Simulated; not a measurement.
A stack in vacuum: WSe2 (1×1) on TiS2 (1×1), started at parallel, shifted by (2/3,1/3) (TiS2 octahedral (1T); WSe2 trigonal-prismatic (1H); facing Se atop S, which symmetry holds and which is mostly a maximum against sliding; layers strained to one cell).

Computed with PBE+D3(BJ) (plane waves to 420 eV, PAW). No spin–orbit coupling; the runs are not spin-polarised; with elements this heavy it can move edges by tenths of an eV. Its k-point mesh 15×15×1, Fermi–Dirac width 0.05 eV. A dipole correction is on.

Predict its spacing, binding and band alignment.


- gap between facing atomic planes = 3.43 Å
- step of the vacuum level across the stack (top less bottom) = -0.68 eV
- in-plane strain of WSe2 against the same sheet relaxed alone = +2.6 %
- interaction energy of the frozen layers = -22.5 meV/Å²
- interaction energy without the D3 term at this geometry = +3.7 meV/Å²
- work functions of the lower and upper faces = 5.78 and 5.10 eV
- electron and hole barriers of WSe2, by shifting the isolated sheet's edges rigidly with the potential inside it = 1.28 and 0.08 eV
- work function of the isolated TiS2 layer, frozen as in the stack, on the face that would meet WSe2 = 5.76 eV
- electron barrier by the Schottky–Mott rule, from the layers frozen as in the stack = 1.94 eV
